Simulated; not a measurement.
## Predicting a run: wurtzite ZnS (P6_3mc), hydrostatic pressure (both signs)

Cell and atoms relaxed with PBEsol to each stress σ (compression positive); gaps by PBE with spin-orbit coupling, rigid bands (plane waves, PAW). Unloaded cell: a = 3.7821 Å, b = 3.7821 Å, c = 6.2078 Å, α = 90.00°, β = 90.00°, γ = 120.00°.

```json
[
 {"σ (GPa)": "0", "ln(V/V₀) (%)": "0", "gap (eV)": "2.275"},
 {"σ (GPa)": "-3.00", "ln(V/V₀) (%)": "4.19", "gap (eV)": "2.092"},
 {"σ (GPa)": "-2.00", "ln(V/V₀) (%)": "2.70", "gap (eV)": "2.156"},
 {"σ (GPa)": "1.00", "ln(V/V₀) (%)": "-1.25", "gap (eV)": "2.330"},
 {"σ (GPa)": "2.00", "ln(V/V₀) (%)": "-2.42", "gap (eV)": "2.383"},
 {"σ (GPa)": "4.00", "ln(V/V₀) (%)": "-4.61", "gap (eV)": "2.480"},
 {"σ (GPa)": "6.00", "ln(V/V₀) (%)": "-6.61", "gap (eV)": "2.570"}
]
```

Task: Fit E_g = 2.275 eV + aσ + bσ² and ε = cσ + dσ² to the loaded rows by least squares.

Result: a = 0.0569 eV/GPa, b = -0.00131 eV/GPa²; c = -1.29 %/GPa, d = 0.0322 %/GPa².

Task: One run was withheld, at σ = -1.00 GPa. Predict its gap and its ln(V/V₀), then set them beside the run.

Result: E_g = 2.275 + (0.0569)(-1.00) + (-0.00131)(-1.00)² = 2.217 eV and ε = (-1.29)(-1.00) + (0.0322)(-1.00)² = 1.32 %. The run gave 2.217 eV and 1.30 %, misses of 0.000 eV and 0.02 percentage points.

Gaps are resolved to about 0.01 eV; third decimals are kept for the arithmetic. Every relaxation keeps the wurtzite phase (space group P6_3mc under this load), so a transition, a distortion that breaks the symmetry or fracture can't show.

ZnS (P6_3mc) is not the form stable at room temperature and pressure; it is a metastable, high-pressure, high- or low-temperature or hypothetical form.
